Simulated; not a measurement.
Take ScCuO2 (space group P6_3/mmc, No. 194; a = 3.2029 Å, c = 11.2843 Å) as the base. Axes: x lies along a and z along c of the hexagonal cell.

All numbers come from PBEsol, no spin-orbit coupling.

Now apply this change: uniaxial strain ε_xx = +1.50 %, all other strain components held at zero, atoms relaxed at fixed cell.

Task: Predict the stress tensor and what it implies for the stiffness.

Result: Stress of the strained cell less that of the base (GPa, compression positive):
```
  -3.15    0.00    0.00
   0.00   -1.05    0.00
   0.00    0.00   -1.57
```

Then −Δσ_ii/ε with ε = 0.0150 gives secant stiffness values (nonlinear terms included at this strain): C11 ≈ 210 GPa, C12 ≈ 70 GPa and C13 ≈ 105 GPa.

Stability against distortions was not tested. No Hubbard U is applied. All final runs are without spin polarisation.
